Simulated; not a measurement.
Structures of equal composition on the (100) surface of rock-salt TiC: a layer of Mo, one atom over each C; a layer of Mo, one atom over each Ti. The slabs share one bottom face, and each structure is named by its start. These are constructed structures in small cells; real faces may alloy, dewet or reconstruct in larger ones, and not all known structures of the face are among them. Slabs of about 13 Å with all that they carry, Fermi-Dirac smearing of 0.1 eV. Bottom of the slabs: a bare face, its two planes held. Relaxed from the named starts with such symmetry as they have, on meshes of like density; energies extrapolated to zero smearing; no spin-orbit coupling, no U. Spin-polarised runs, if any, are marked in brackets, and their order is one that fits the cell; the others ran without spin.

Host crystal: rock-salt TiC, a metal or without a clear band gap (PBE).

All values below come from PBE (plane waves to 420 eV, PAW).

Question: Put the candidates in order of energy per 1x1 cell, lowest first, for PBE.

Answer: a layer of Mo, one atom over each C (0.000 eV), a layer of Mo, one atom over each Ti (1.708 eV (4 C–Mo bonds formed; 5 C–Ti bonds broke))
